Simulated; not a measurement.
Symmetric slabs, relaxed from ideal cuts in 1x1 cells, of silicides: work function (eV) by functional, in the program (plane waves, PAW). All structures are PBE's; the other columns are single points with references at the same level. No spin-orbit coupling, Hubbard U or dispersion.

| system | PBE | LDA | PBEsol | RPBE | r2SCAN |
|---|---|---|---|---|---|
| C54 TiSi2 (001) (cut with 2 Si + Ti on top), ideal cut with outer spacing 2.14 Å | 3.71 | 3.96 | 3.78 | 3.59 | 3.70 |
| C49 TiSi2 (101) (cut with 4 Si + 2 Ti on top), ideal cut with outer spacing 1.26 Å | 4.21 | 4.44 | 4.27 | 4.11 | 4.25 |
| tetragonal WSi2 (100) (cut with 2 Si + W on top), ideal cut with outer spacing 1.61 Å | 4.94 | 5.16 | 5.01 | 4.83 | … |
| MnP-type NiSi (110) (cut with Si on top), ideal cut with outer spacing 0.48 Å | 4.68 | 4.92 | 4.75 | 4.57 | 4.75 |
| MnP-type NiSi (111) (cut with Ni on top), ideal cut with outer spacing 0.74 Å | 4.69 | 4.96 | 4.77 | 4.57 | 4.74 |
| C49 TiSi2 (110) (cut with Ti on top), ideal cut with outer spacing 0.50 Å | 3.43 | 3.69 | … | 3.31 | 3.40 |
| fluorite-type CoSi2 (111) (cut with Si on top), ideal cut with outer spacing 0.77 Å | 4.99 | 5.18 | 5.05 | … | 5.15 |
| C54 TiSi2 (111) (cut with Ti on top), ideal cut with outer spacing 0.33 Å | 3.30 | 3.57 | 3.36 | 3.18 | 3.29 |
| fluorite-type CoSi2 (110) (cut with Co + 2 Si on top), ideal cut with outer spacing 1.90 Å | 4.89 | 5.13 | 4.97 | 4.79 | 4.99 |
| tetragonal WSi2 (001) (cut with Si on top), ideal cut with outer spacing 1.30 Å | 4.50 | 4.67 | 4.54 | … | 4.61 |
| tetragonal MoSi2 (111) (cut with Si on top), ideal cut with outer spacing 0.36 Å | 4.49 | … | 4.57 | 4.38 | 4.52 |
| C54 TiSi2 (011) (cut with 2 Si on top), ideal cut with outer spacing 0.97 Å | 4.85 | … | 4.91 | 4.76 | 4.93 |

Question: What belongs in the gaps?

Answer: 
- tetragonal WSi2 (100) (cut with 2 Si + W on top), ideal cut with outer spacing 1.61 Å, r2SCAN: 5.03
- C49 TiSi2 (110) (cut with Ti on top), ideal cut with outer spacing 0.50 Å, PBEsol: 3.49
- fluorite-type CoSi2 (111) (cut with Si on top), ideal cut with outer spacing 0.77 Å, RPBE: 4.91
- tetragonal WSi2 (001) (cut with Si on top), ideal cut with outer spacing 1.30 Å, RPBE: 4.43
- tetragonal MoSi2 (111) (cut with Si on top), ideal cut with outer spacing 0.36 Å, LDA: 4.75
- C54 TiSi2 (011) (cut with 2 Si on top), ideal cut with outer spacing 0.97 Å, LDA: 5.05

The rows are a random draw from the class, without slabs that broke up, higher cuts of a face and adsorbates that left their site. Mean shift from PBE over these rows: LDA 0.23 eV (from 0.17 to 0.27, 12 rows); PBEsol 0.07 eV (from 0.04 to 0.08, 12 rows); RPBE -0.10 eV (from -0.12 to -0.07, 12 rows); r2SCAN 0.06 eV (from -0.03 to 0.16, 12 rows).

The program is a first-principles code.
